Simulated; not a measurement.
The reference is CoO in the zinc blende structure (space group F-43m, No. 216; a = 4.351 Å; ferromagnetic).

Computed with Kohn–Sham DFT with the PBEsol functional, run with PAW and 420 eV plane waves, without spin-orbit coupling.

One change was made to it. Results:

```json
[
 {"quantity": "largest site moment", "base": "1.5 μB", "after": "0.0 μB"},
 {"quantity": "magnetic state", "base": "ferromagnetic", "after": "non-magnetic"},
 {"quantity": "shortest interatomic distance", "base": "1.884 Å", "after": "1.826 Å"}
]
```

### Question
Name the change that was made.
A. O → C
B. O → Cl
C. Co → Ir

### Answer
A, O → C. For comparison, the shortest interatomic distance in the other runs: Co → Ir gives 2.036 Å; O → Cl gives 2.216 Å.

A substituted structure can be a hypothetical phase: it was relaxed in the symmetry of its start and not tested for stability. Starting moments died away for O → C; a magnetic solution may still exist. No Hubbard U is applied, and the spin state is the run's own (CoO ferromagnetic; IrO without spin polarisation; CoCl ferromagnetic); the real compound may be an antiferromagnetic insulator. The base started in R3m and relaxed to F-43m at this level.
